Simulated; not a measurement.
This concerns the energy of configuration A over configuration B. The value is E(A) − E(B).

Cell A: a supercell of 72 sites of SiC (4H, P6₃mc) with Nb on a Si site (4 C at 2.05–2.10 Å); an odd number of electrons; spin state with PBE: net moment 1.0 μB a cell, k-point mesh 3×3×2.
```yaml
crystal:
  lattice:
    - [9.28236, 0.00000, 0.00000]
    - [-4.64118, 8.03876, 0.00000]
    - [0.00000, 0.00000, 10.12934]
  atoms:
    - { symbol: Si, position: [0.22214, 0.11119, 0.93741] }
    - { symbol: Si, position: [0.11099, 0.22234, 0.43762] }
    - { symbol: Si, position: [0.00296, 0.00317, 0.68703] }
    - { symbol: Si, position: [0.00062, 0.00092, 0.18804] }
    - { symbol: C, position: [0.22214, 0.11119, 0.74945] }
    - { symbol: C, position: [0.11088, 0.22245, 0.25021] }
    - { symbol: C, position: [0.99994, 0.00006, 0.49976] }
    - { symbol: C, position: [0.00099, 0.00151, 0.00147] }
    - { symbol: Si, position: [0.22230, 0.44448, 0.93815] }
    - { symbol: Si, position: [0.11099, 0.55531, 0.43762] }
    - { symbol: Si, position: [0.00000, 0.33333, 0.68789] }
    - { symbol: Si, position: [0.00000, 0.33333, 0.18784] }
    - { symbol: C, position: [0.22236, 0.44451, 0.74989] }
    - { symbol: C, position: [0.11088, 0.55510, 0.25021] }
    - { symbol: C, position: [0.00000, 0.33333, 0.50063] }
    - { symbol: C, position: [0.00000, 0.33333, 0.00038] }
    - { symbol: Si, position: [0.22214, 0.77761, 0.93741] }
    - { symbol: Si, position: [0.11124, 0.88895, 0.43759] }
    - { symbol: Si, position: [0.00296, 0.66646, 0.68703] }
    - { symbol: Si, position: [0.00062, 0.66637, 0.18804] }
    - { symbol: C, position: [0.22214, 0.77761, 0.74945] }
    - { symbol: C, position: [0.11111, 0.88889, 0.24961] }
    - { symbol: C, position: [0.99994, 0.66655, 0.49976] }
    - { symbol: C, position: [0.00099, 0.66614, 0.00147] }
    - { symbol: Si, position: [0.55572, 0.11119, 0.93741] }
    - { symbol: Si, position: [0.44438, 0.22210, 0.43759] }
    - { symbol: Si, position: [0.33333, 0.00000, 0.68762] }
    - { symbol: Si, position: [0.33333, 0.00000, 0.18757] }
    - { symbol: C, position: [0.55572, 0.11119, 0.74945] }
    - { symbol: C, position: [0.44445, 0.22222, 0.24961] }
    - { symbol: C, position: [0.33333, 0.00000, 0.50036] }
    - { symbol: C, position: [0.33333, 0.00000, 0.99976] }
    - { symbol: Si, position: [0.55308, 0.43949, 0.94034] }
    - { symbol: Si, position: [0.44374, 0.55520, 0.43563] }
    - { symbol: Si, position: [0.33017, 0.33037, 0.68703] }
    - { symbol: Si, position: [0.33241, 0.33271, 0.18804] }
    - { symbol: C, position: [0.54482, 0.42297, 0.75603] }
    - { symbol: C, position: [0.44348, 0.55508, 0.24756] }
    - { symbol: C, position: [0.33328, 0.33339, 0.49976] }
    - { symbol: C, position: [0.33182, 0.33235, 0.00147] }
    - { symbol: Si, position: [0.55308, 0.78026, 0.94034] }
    - { symbol: Si, position: [0.44438, 0.88895, 0.43759] }
    - { symbol: Si, position: [0.33017, 0.66646, 0.68703] }
    - { symbol: Si, position: [0.33241, 0.66637, 0.18804] }
    - { symbol: C, position: [0.54482, 0.78851, 0.75603] }
    - { symbol: C, position: [0.44445, 0.88889, 0.24961] }
    - { symbol: C, position: [0.33328, 0.66655, 0.49976] }
    - { symbol: C, position: [0.33182, 0.66614, 0.00147] }
    - { symbol: Si, position: [0.88885, 0.11104, 0.93815] }
    - { symbol: Si, position: [0.77802, 0.22234, 0.43762] }
    - { symbol: Si, position: [0.66687, 0.00317, 0.68703] }
    - { symbol: Si, position: [0.66697, 0.00092, 0.18804] }
    - { symbol: C, position: [0.88882, 0.11097, 0.74989] }
    - { symbol: C, position: [0.77823, 0.22245, 0.25021] }
    - { symbol: C, position: [0.66678, 0.00006, 0.49976] }
    - { symbol: C, position: [0.66719, 0.00151, 0.00147] }
    - { symbol: Si, position: [0.88885, 0.44448, 0.93815] }
    - { symbol: Si, position: [0.77813, 0.55520, 0.43563] }
    - { symbol: Si, position: [0.66687, 0.33037, 0.68703] }
    - { symbol: Si, position: [0.66697, 0.33271, 0.18804] }
    - { symbol: C, position: [0.88882, 0.44451, 0.74989] }
    - { symbol: C, position: [0.77826, 0.55508, 0.24756] }
    - { symbol: C, position: [0.66678, 0.33339, 0.49976] }
    - { symbol: C, position: [0.66719, 0.33235, 0.00147] }
    - { symbol: Si, position: [0.89385, 0.78026, 0.94034] }
    - { symbol: Si, position: [0.77813, 0.88959, 0.43563] }
    - { symbol: Nb, position: [0.66667, 0.66667, 0.69754] }
    - { symbol: Si, position: [0.66667, 0.66667, 0.18680] }
    - { symbol: C, position: [0.91036, 0.78851, 0.75603] }
    - { symbol: C, position: [0.77826, 0.88985, 0.24756] }
    - { symbol: C, position: [0.66667, 0.66667, 0.48979] }
    - { symbol: C, position: [0.66667, 0.66667, 0.99617] }
```

Cell B: a supercell of 72 sites of SiC (4H, P6₃mc) with Nb on a Si site (4 C at 2.05 Å); an odd number of electrons; spin state with PBE: net moment 1.0 μB a cell, k-point mesh 3×3×2.
```yaml
crystal:
  lattice:
    - [9.28236, 0.00000, 0.00000]
    - [-4.64118, 8.03876, 0.00000]
    - [0.00000, 0.00000, 10.12934]
  atoms:
    - { symbol: Si, position: [0.22134, 0.10935, 0.93792] }
    - { symbol: Si, position: [0.10879, 0.21967, 0.43821] }
    - { symbol: Si, position: [0.00012, 0.99988, 0.68823] }
    - { symbol: Si, position: [0.00002, 0.99998, 0.18832] }
    - { symbol: C, position: [0.22113, 0.10894, 0.75137] }
    - { symbol: C, position: [0.11135, 0.22226, 0.24992] }
    - { symbol: C, position: [0.00011, 0.99989, 0.50079] }
    - { symbol: C, position: [0.99992, 0.00008, 0.00127] }
    - { symbol: Si, position: [0.22165, 0.44416, 0.93778] }
    - { symbol: Si, position: [0.10879, 0.55579, 0.43821] }
    - { symbol: Si, position: [0.99995, 0.33331, 0.68796] }
    - { symbol: Si, position: [0.00008, 0.33337, 0.18806] }
    - { symbol: C, position: [0.22188, 0.44427, 0.75003] }
    - { symbol: C, position: [0.11135, 0.55575, 0.24992] }
    - { symbol: C, position: [0.99989, 0.33328, 0.50038] }
    - { symbol: C, position: [0.99989, 0.33328, 0.00073] }
    - { symbol: Si, position: [0.22134, 0.77866, 0.93792] }
    - { symbol: Si, position: [0.11111, 0.88889, 0.43801] }
    - { symbol: Si, position: [0.00012, 0.66691, 0.68823] }
    - { symbol: Si, position: [0.00002, 0.66670, 0.18832] }
    - { symbol: C, position: [0.22113, 0.77887, 0.75137] }
    - { symbol: C, position: [0.11111, 0.88889, 0.25012] }
    - { symbol: C, position: [0.00011, 0.66688, 0.50079] }
    - { symbol: C, position: [0.99992, 0.66650, 0.00127] }
    - { symbol: Si, position: [0.55544, 0.11106, 0.93815] }
    - { symbol: Si, position: [0.44421, 0.21967, 0.43821] }
    - { symbol: Si, position: [0.33309, 0.99988, 0.68823] }
    - { symbol: Si, position: [0.33330, 0.99998, 0.18832] }
    - { symbol: C, position: [0.55544, 0.11105, 0.74992] }
    - { symbol: C, position: [0.44425, 0.22226, 0.24992] }
    - { symbol: C, position: [0.33312, 0.99989, 0.50079] }
    - { symbol: C, position: [0.33350, 0.00008, 0.00127] }
    - { symbol: Si, position: [0.55584, 0.44416, 0.93778] }
    - { symbol: Nb, position: [0.44444, 0.55556, 0.43307] }
    - { symbol: Si, position: [0.33213, 0.33092, 0.69121] }
    - { symbol: Si, position: [0.33204, 0.33076, 0.18411] }
    - { symbol: C, position: [0.55573, 0.44427, 0.75003] }
    - { symbol: C, position: [0.44444, 0.55556, 0.23109] }
    - { symbol: C, position: [0.32541, 0.31749, 0.50630] }
    - { symbol: C, position: [0.33234, 0.33135, 0.99779] }
    - { symbol: Si, position: [0.55584, 0.77835, 0.93778] }
    - { symbol: Si, position: [0.44421, 0.89121, 0.43821] }
    - { symbol: Si, position: [0.33213, 0.66787, 0.69121] }
    - { symbol: Si, position: [0.33204, 0.66796, 0.18411] }
    - { symbol: C, position: [0.55573, 0.77812, 0.75003] }
    - { symbol: C, position: [0.44425, 0.88865, 0.24992] }
    - { symbol: C, position: [0.32541, 0.67459, 0.50630] }
    - { symbol: C, position: [0.33234, 0.66766, 0.99779] }
    - { symbol: Si, position: [0.88894, 0.11106, 0.93815] }
    - { symbol: Si, position: [0.77778, 0.22222, 0.43782] }
    - { symbol: Si, position: [0.66669, 0.00005, 0.68796] }
    - { symbol: Si, position: [0.66663, 0.99992, 0.18806] }
    - { symbol: C, position: [0.88895, 0.11105, 0.74992] }
    - { symbol: C, position: [0.77778, 0.22222, 0.24995] }
    - { symbol: C, position: [0.66672, 0.00011, 0.50038] }
    - { symbol: C, position: [0.66672, 0.00011, 0.00073] }
    - { symbol: Si, position: [0.88894, 0.44456, 0.93815] }
    - { symbol: Si, position: [0.78033, 0.55579, 0.43821] }
    - { symbol: Si, position: [0.66669, 0.33331, 0.68796] }
    - { symbol: Si, position: [0.66663, 0.33337, 0.18806] }
    - { symbol: C, position: [0.88895, 0.44456, 0.74992] }
    - { symbol: C, position: [0.77774, 0.55575, 0.24992] }
    - { symbol: C, position: [0.66672, 0.33328, 0.50038] }
    - { symbol: C, position: [0.66672, 0.33328, 0.00073] }
    - { symbol: Si, position: [0.89065, 0.77866, 0.93792] }
    - { symbol: Si, position: [0.78033, 0.89121, 0.43821] }
    - { symbol: Si, position: [0.66908, 0.66787, 0.69121] }
    - { symbol: Si, position: [0.66924, 0.66796, 0.18411] }
    - { symbol: C, position: [0.89106, 0.77887, 0.75137] }
    - { symbol: C, position: [0.77774, 0.88865, 0.24992] }
    - { symbol: C, position: [0.68251, 0.67459, 0.50630] }
    - { symbol: C, position: [0.66865, 0.66766, 0.99779] }
```

Plane-wave PAW calculations with the program, its default PAW set, cutoff 420 eV, 500 eV for r2SCAN. The structures are at rest with PBE, within the held lattices; other levels are single points on them. HSE06 runs on coarser k-point meshes, mended by the PBE difference between the two meshes. Some cells are metallic or hold partly filled levels, where a hybrid on a coarse mesh is less sure. Neutral cells; Fermi-Dirac smearing of at most 0.05 eV in the solids, energies taken to zero width. The lattices are those relaxed with PBE, so at other levels the solids can be strained, which adds to the spread. Larger cells are relaxed from a start prepared with the learned potential CHGNet, on a coarser mesh till forces fall under 0.03 eV/Å, which some starts already meet. A dispersion term (D3(BJ), or D4 for r2SCAN) was computed beside these levels and is taken off wherever the name lacks it. The PAW files were made for PBE and serve at the other functionals too. Space groups of crystals are read within 0.01 Å. Static lattices, no vibrational contributions. No structure search was made; lower ones may exist. No search over spin orders was made beyond those shown. No correction for cell size. Cell A has symmetry P3m1 within 0.02 Å and got no random move, so less symmetric positions, which may lie lower, weren't tried. Cell B has symmetry P3m1 within 0.02 Å and got no random move, so less symmetric positions, which may lie lower, weren't tried.

Q: Estimate the value that PBE returns for this input.

A: -0.02 eV for A less B, too close to call.

Q: List the value at the remaining levels and say how far they part.

A: 
```
Functional  value (eV)  less PBE
----------  ----------  --------
r2SCAN           -0.07     -0.05
HSE06            -0.03     -0.01
```

The levels shown span only 0.05 eV, too little to tell them apart.
